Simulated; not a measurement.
Starting structure for a constructed model of the (111)B surface of zinc-blende GaP, P-terminated, Ga trimer, 2x2 (bottom of the slab: 3 H on 4 bottom sites).

```
CELL_PARAMETERS angstrom
      7.78845     0.00000     0.00000
     -3.89423     6.74500     0.00000
      0.00000     0.00000    30.50000
ATOMIC_POSITIONS crystal
  Ga 0.33333 0.16667 0.32024
  Ga 0.83333 0.16667 0.32024
  Ga 0.33333 0.66667 0.32024
  Ga 0.83333 0.66667 0.32024
  P  0.16667 0.33333 0.34631
  P  0.66667 0.33333 0.34631
  P  0.16667 0.83333 0.34631
  P  0.66667 0.83333 0.34631
  Ga 0.16667 0.33333 0.42449
  Ga 0.66667 0.33333 0.42449
  Ga 0.16667 0.83333 0.42449
  Ga 0.66667 0.83333 0.42449
  P  0.00000 0.00000 0.45056
  P  0.50000 0.00000 0.45056
  P  0.00000 0.50000 0.45056
  P  0.50000 0.50000 0.45056
  Ga 0.00000 0.00000 0.52874
  Ga 0.50000 0.00000 0.52874
  Ga 0.00000 0.50000 0.52874
  Ga 0.50000 0.50000 0.52874
  P  0.33333 0.16667 0.55481
  P  0.83333 0.16667 0.55481
  P  0.33333 0.66667 0.55481
  P  0.83333 0.66667 0.55481
  Ga 0.33333 0.16667 0.63299
  Ga 0.83333 0.16667 0.63299
  Ga 0.33333 0.66667 0.63299
  Ga 0.83333 0.66667 0.63299
  P  0.16667 0.33333 0.65906
  P  0.66667 0.33333 0.65906
  P  0.16667 0.83333 0.65906
  P  0.66667 0.83333 0.65906
  H  0.33333 0.16667 0.26811
  H  0.83333 0.16667 0.26811
  H  0.33333 0.66667 0.26811
  Ga 0.22891 0.27109 0.73189
  Ga 0.22891 0.95781 0.73189
  Ga 0.54219 0.27109 0.73189
```

Level of theory: PBE (plane waves to 420 eV, PAW).

Slab: 38 atoms, 14.1 Å thick at the start with caps and adatoms; k 3x3x1, smearing 0.025 eV, dipole-corrected; 8 atoms held, the rest relaxed; start symmetry kept, larger cells not searched; no spin, no spin-orbit, no U. Held atoms (counted from 1): 9, 10, 11, 12, 13, 14, 15, 16.

Problem. Which atoms move most when this structure relaxes, how far, and what energy is gained?

Solution. the energy falls by 2.10 eV; 3 Ga–Ga bonds formed; 3 Ga–Ga bonds broke. It is one candidate, not shown to be the stable structure of the face. Moves over a fifth of the largest (Å, atoms counted from 1):

| atom | Δx | Δy | Δz |
|---|---|---|---|
| Ga37 | 1.94 | -1.94 | -0.24 |
| Ga38 | 2.65 | -0.71 | -0.24 |
| Ga36 | 1.24 | -0.71 | -0.23 |

Path of the relaxation:

```csv
step,E − E_final (eV)
1,2.103
4,0.882
9,0.750
12,0.422
15,0.239
18,0.107
22,0.007
25,0.000
```
